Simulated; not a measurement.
Worked calculations on one periodic cell of amorphous Ti20O41Ca: Ti20O41Ca, 62 atoms, volume 765.0 Å³, made by a melt-quench on the CHGNet potential and relaxed with DFT. O atoms were pushed apart under 1.9 Å during the dynamics, to hinder bonds among them. It is a model cell: composition and starting density were chosen by hand, and all elements were melted together. Cycles of charging were run to anneal it. All values below come from PBE, scalar-relativistic without spin-orbit coupling (plane waves to 420 eV, PAW). The energies were taken on the zone centre alone; neutral cells were run without spin polarisation at a Fermi-Dirac width of 0.02 eV, charged ones at 0.01 eV. Its volume was held where the quench left it, its shape was free, and it stands at a mean pressure of 1.8 GPa with stress components up to 1.9 GPa; the relaxation ran on the zone centre alone. Its density went from a set 3.59 to 3.59 g/cm³. The cell is small and was quenched far faster than a real film, so it is one sample of the glass.

Four energies for an added electron at PBE on the zone centre alone (charged cells in a uniform background, spin-polarised): neutral at the neutral geometry -75156.347 eV; charged at the neutral geometry -75147.189 eV; charged and relaxed -75147.249 eV; neutral at the charged geometry -75156.172 eV.

### Question
Find the two relaxation energies and their sum, the reorganisation energy.

### Answer
On charging: -75147.189 − (-75147.249) = 0.060 eV. On discharging: -75156.172 − (-75156.347) = 0.175 eV. The sum is 0.235 eV. The carrier's level spreads over 13 of the 62 atoms' worth, so it is at most weakly localised, with its largest share on one Ti atom with neighbours O 1.80 Å, O 1.83 Å, O 1.86 Å, O 1.89 Å, O 2.53 Å (neutral geometry). The values are uncorrected: the image energy of a point charge in this cell, 2.84 × 14.40 / (2 × 9.1) = 2.2 eV before screening, is screened by electrons alone at the fixed geometry and by ions too after relaxing, and the carrier can be spread before it relaxes, so the energy on charging can be off by up to that value times 1/ε∞, some tenths of an eV. The energy on discharging compares two neutral cells, so it holds no image energy itself, though the charged geometry it rests on may be affected. PBE's self-interaction favours spread-out carriers, so a hybrid can localise more.

Four energies for a hole at PBE on the zone centre alone (charged cells in a uniform background, spin-polarised): neutral at the neutral geometry -75156.347 eV; charged at the neutral geometry -75162.700 eV; charged and relaxed -75162.779 eV; neutral at the charged geometry -75156.233 eV.

### Question
Find the two relaxation energies and their sum, the reorganisation energy.

### Answer
On charging: -75162.700 − (-75162.779) = 0.079 eV. On discharging: -75156.233 − (-75156.347) = 0.114 eV. The sum is 0.193 eV. The carrier's level spreads over 16 of the 62 atoms' worth, so it too is spread out rather than held on one site. If it spreads further in a larger cell, its relaxation energy shrinks; one small cell can't tell. PBE's self-interaction favours spread-out carriers, so a hybrid can localise more.
